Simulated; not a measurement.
Start from ScCl (space group R-3m, No. 166; a = 3.459 Å, c = 26.536 Å (hexagonal axes); ferromagnetic; layered, stacked along the Cartesian z axis).

Method: plane-wave PAW DFT at the r2SCAN+rVV10 level (unnamed code 500 eV), no SOC.

Base values:

```
Quantity               Result
--------------  -------------
Magnetic state  ferromagnetic
```

Perturbation: a free-standing slab of 1 layer (4 atoms, 4 a layer) is cut normal to the stacking axis, with 15 Å of vacuum and the in-plane cell relaxed.

Question: How does this affect the excess energy per area of both faces, thickness between the outermost nuclei and magnetic state?

Answer: The excess energy per area of both faces (slab less bulk energy over the cell's area: twice a surface energy) is 0.2 J/m² (uncertain by up to 0.06 J/m²); the thickness between the outermost nuclei is 5.77 Å; the magnetic state stays ferromagnetic.

The magnetic state is the one reached from the starting moments; the real material's order can differ, and small cells can't hold many antiferromagnetic ones. The excess energy carries the mismatch between the slab's and the bulk's meshes. Stability against distortions was not tested.
